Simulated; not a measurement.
Starting geometry of a relaxation of a model of amorphous Ta28B8N14, as a machine-learned potential (CHGNet) left it. It is a model cell: composition and starting density were chosen by hand, and all elements were melted together. Formal charges leave 122 electrons over.

```
CELL_PARAMETERS angstrom
      8.63506     0.00000     0.00000
      0.00000     8.63506     0.00000
      0.00000     0.00000     8.63506
ATOMIC_POSITIONS crystal
  Ta 0.72790 0.57188 0.96658
  Ta 0.10005 0.88120 0.93749
  Ta 0.50130 0.42529 0.71227
  Ta 0.76011 0.93074 0.08447
  Ta 0.79982 0.41686 0.29556
  Ta 0.07358 0.16592 0.50987
  Ta 0.37874 0.47534 0.02402
  Ta 0.12155 0.51358 0.44654
  Ta 0.87116 0.73806 0.38331
  Ta 0.43501 0.73470 0.83859
  Ta 0.84164 0.45901 0.65735
  Ta 0.53558 0.71652 0.20642
  Ta 0.21156 0.20368 0.83192
  Ta 0.17336 0.89606 0.27411
  Ta 0.59174 0.01298 0.78259
  Ta 0.39788 0.00111 0.04864
  Ta 0.04574 0.58788 0.11560
  Ta 0.75963 0.07441 0.43933
  Ta 0.17915 0.84119 0.59806
  Ta 0.24368 0.24896 0.20963
  Ta 0.62066 0.25242 0.03396
  Ta 0.41428 0.13111 0.51796
  Ta 0.95813 0.23477 0.07290
  Ta 0.44742 0.45733 0.37386
  Ta 0.85836 0.80761 0.72625
  Ta 0.55543 0.78607 0.52700
  Ta 0.87093 0.15327 0.77933
  Ta 0.14780 0.54715 0.78664
  B  0.29259 0.74023 0.07065
  B  0.27543 0.62483 0.23864
  B  0.34025 0.61629 0.59682
  B  0.66843 0.55170 0.48611
  B  0.32821 0.70834 0.41091
  B  0.33796 0.97489 0.76851
  B  0.64840 0.34241 0.49170
  B  0.65123 0.21524 0.63560
  N  0.99207 0.94995 0.42968
  N  0.76671 0.16450 0.20989
  N  0.80744 0.35902 0.89839
  N  0.36675 0.05329 0.28912
  N  0.25900 0.31058 0.44182
  N  0.05568 0.33728 0.68501
  N  0.15800 0.07887 0.05720
  N  0.14798 0.39111 0.99401
  N  0.99678 0.65537 0.59972
  N  0.59648 0.47298 0.16065
  N  0.96602 0.81868 0.14887
  N  0.67694 0.79875 0.88571
  N  0.67554 0.87650 0.32303
  N  0.04566 0.99985 0.72840
```

Calculation: PBE, scalar-relativistic without spin-orbit coupling (plane waves to 420 eV, PAW). Sampling: one k-point at (1/4, 1/4, 1/4); Fermi-Dirac width 0.1 eV; no spin polarisation. One k-point is coarse where levels lie close to the Fermi energy, as here: forces can move by some tenths of an eV/Å on a denser mesh. The cell may change its volume and shape.

Bonds are counted up to Ta-Ta 3.12 Å, Ta-B 2.49 Å, Ta-N 2.62 Å, B-B 1.97 Å, B-N 1.86 Å, N-N 1.70 Å. Two cations that share two anions don't count as bonded, nor two that share one unless they lie closer than Ta-Ta 3.04 Å, Ta-B 2.42 Å, B-B 1.80 Å.

What does the relaxation do?

The energy falls by 53 meV/atom in 29 steps, and the largest force component goes from 1.25 to 0.022 eV/Å. The run converged. The volume changes by +0.7 %, to 648.2 Å³ (the energy change holds a step of up to some meV/atom where a fresh plane-wave basis is taken at the new cell). Stress components of up to 0.0 GPa stay. Mean coordination at one set of cut-offs (metal atoms count anions alone where O, N, F or Cl are present): Ta 2.64 to 2.57, B 6.25 to 6.50, N 5.29 to 5.14.

Which 12 atoms move most, and how (Å, apart from the cell's own change and a common shift)?


```
atom     dx     dy     dz
----  -----  -----  -----
N50   -0.63  -0.91   0.33
Ta25  -0.61  -0.57   0.03
N48   -0.35   0.02   0.61
B34    0.17  -0.01  -0.49
N42    0.40   0.23  -0.17
Ta27   0.04  -0.39  -0.10
N39    0.27  -0.23  -0.18
Ta11   0.14  -0.34  -0.14
N43    0.14   0.14  -0.33
Ta2   -0.23   0.01   0.24
Ta13   0.21   0.11  -0.23
Ta1    0.14  -0.28  -0.05
```
